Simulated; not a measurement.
N on the 1x1 (110) surface of bcc Ta, one in a 1x1 cell, energies for each (7.8 Å²). Energies are against ½ N2(g), without zero-point or thermal terms; each row is named by its start. No converged result for: 1 more start.

These are PBE (plane waves to 420 eV, PAW) values and carry that method's errors.

Model: slab of 4 Ta atoms, one a layer, plus the N; 6.8 Å thick at the start under the adsorbate (thin: gaps and levels are the slab's own), 10x10x1 mesh, Fermi-Dirac 0.1 eV, dipole correction, 2 atoms held, the rest relaxed; each run with such symmetry as its start has; spin where the adsorbate may keep a moment, no spin-orbit, no U, no dispersion correction.

A negative adsorption energy means that the adsorbate is more stable on the surface than in its reference. Heights count from the host atoms within 0.3 Å of the top one.

```json
[
 {"starting site": "top Ta", "E_ads (eV)": "2.00", "height (Å)": "1.79", "nearest host atom (Å)": "Ta 1.79", "bonded to": "Ta", "Δ work function (eV)": "3.32", "lateral drift (Å)": "0.0", "moment (μB)": "0.2"},
 {"starting site": "hollow Ta-Ta-Ta", "E_ads (eV)": "-1.73", "height (Å)": "0.89", "nearest host atom (Å)": "Ta 1.97", "bonded to": "3 Ta", "Δ work function (eV)": "0.78", "lateral drift (Å)": "0.1", "moment (μB)": "–"},
 {"starting site": "bridge Ta-Ta (span 3.3 Å)", "E_ads (eV)": "-1.30", "height (Å)": "0.99", "nearest host atom (Å)": "Ta 1.93", "bonded to": "4 Ta", "Δ work function (eV)": "1.44", "lateral drift (Å)": "0.0", "moment (μB)": "–"}
]
```
